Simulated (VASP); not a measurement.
**Cu3Au: energy against strain**

Cu3Au (L1_2, Pm-3m, 12.805 Å³/atom and stress up to 0.07 GPa in the relaxed cell, cube axes along x, y and z) under an equal strain ε along x and y, with z held. PBEsol in VASP (plane waves, PAW), 480 eV, 12×12×12 Γ-centred mesh, Methfessel-Paxton smearing 0.10 eV; ions are relaxed, or left where forces stay under 0.02 eV/Å, within the symmetry of each cell.

Here s stands for strain and y for E less E0.

| strain (%) | E less E0 (meV/atom) |
|---|---|
| -1.50 | 7.84 |
| -1.00 | 3.65 |
| -0.50 | 1.04 |
| 0.00 | 0.00 |
| 0.50 | 0.43 |
| 1.00 | 2.25 |
| 1.50 | 5.32 |
| 3.00 | ? |

Taking a parabola for y over the 7 complete rows: Least squares gives y = 0.010 - 0.7836·s + 2.9233·s². Residuals (row less fit): 0.077, -0.067, -0.093, -0.010, 0.081, 0.100, -0.092; standard error 0.105 (degrees of freedom: 4). Twice the quadratic coefficient over the volume, 2 × 2.9233 meV × 10⁴ × 0.1602 / 12.805 Å³, is the elastic constants 2(C11 + C12) = about 730 GPa.

Estimate the missing y (s = 3.00); what did the run itself give?

y = 0.010 - 0.7836 × 3.0 + 2.9233 × 3.0² = 23.969 meV/atom. The calculation gives 21.83 meV/atom, 2.139 meV/atom below the prediction (9.8 % of the range of y in the table). The row lies outside the fitted rows, so this is an extrapolation. From the scatter of the fitted rows alone, a prediction at this place has a standard error of 0.402 meV/atom, so the miss is 5.3 times that.

A polynomial of degree 3 through the 12 other runs of the series gives 21.72 there, so most of the miss is curvature that the fit leaves out. In a metal these values are sensitive to mesh and smearing; energies are taken to zero smearing, stresses follow the free energy. Spin-orbit coupling is left out, which can shift these values for the heavy elements here. Rows are the converged runs of the series near zero and its far end, less any whose ions stayed unrelaxed beside relaxed ones; series whose fitted rows scatter by over a few per cent of the range, as at a crossing or softening among them, aren't shown in this form. Most that stay on the fit to the last digits aren't either.
